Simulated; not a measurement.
# A computed series for ZrN: element substitutions

The parent structure is ZrN in the rock salt structure (space group Fm-3m, No. 225; a = 4.553 Å).

Each row replaces one element on all its sites; cell and atoms are relaxed.

Levels (PAW, earlier PAW set): PBEsol (420 eV, no SOC); r2SCAN (500 eV, scalar-relativistic without spin-orbit coupling); PBEsol+SOC (420 eV, noncollinear with spin-orbit coupling).

Pressures by level, all at the geometries relaxed with PBEsol:

| case | PBEsol | r2SCAN | PBEsol+SOC |
|---|---|---|---|
| base | 0.0 GPa | 6.1 GPa | 0.0 GPa |
| Zr → Nb | 0.0 GPa | 7.3 GPa | 0.0 GPa |
| Zr → V | 0.0 GPa | 7.2 GPa | 0.0 GPa |

Single points use the geometry relaxed with PBEsol. Their cutoffs differ, which shifts pressures a little. Differences between runs with and without spin-orbit coupling are approximate. Stability against distortions was not tested. Seeded moments were not kept for Zr → V. The runs without spin-orbit coupling are not spin-polarised. An odd electron count without spin: ZrN.
